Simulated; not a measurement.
Base system: Nb in the bcc (W type) structure (space group Im-3m, No. 229; a = 3.310 Å).

The other end (x = 1) is Y in the bcc (W type) structure (space group Im-3m, No. 229; yttrium's high-temperature phase): 33.00 Å³/atom, gap zero; this end is not the ambient phase, which is hcp.

Method: DFT with PBE, PAW potentials and a 420 eV plane-wave cutoff, no spin-orbit coupling.

Base values:

The space group is Im-3m (No. 229).

Now apply this change: Y replaces 50.0 % of the Nb, ordered in a cell of 2 atoms (starting symmetry Cmmm) and fully relaxed.

Starting cell:

```
YNb
1.0
   -1.85572     1.85572    -1.85572
    1.85572    -1.85572    -1.85572
   -3.71145    -3.71145     0.00000
Nb Y
1 1
Direct
  0.00000   0.00000   0.00000
  0.50000   0.50000   0.50000
```

Q: What does the calculation give for the mixing energy after the change?

A: The mixing energy is +0.37 eV/atom (to 0.01 eV only: unlike meshes or grids) (against bcc Nb and bcc Y, the latter a high-temperature phase).

Q: What happens to the deviation of the volume from the linear?

A: The deviation of the volume from the linear (Vegard-type) interpolation comes out as -8.9 %.

Q: Predict the new space group.

A: The space group becomes P4/mmm (No. 123) (base: Im-3m (No. 229)). The relaxation left the bcc lattice for a tetragonal, L1₀-like structure with 12 near neighbours per atom, so the mixing energy and the volume deviation include this change of structure.

These are small ordered cells, not random alloys; other orderings at the same x differ. Relaxations started from symmetric cells, and stability against distortions was not tested. All final runs are without spin polarisation.
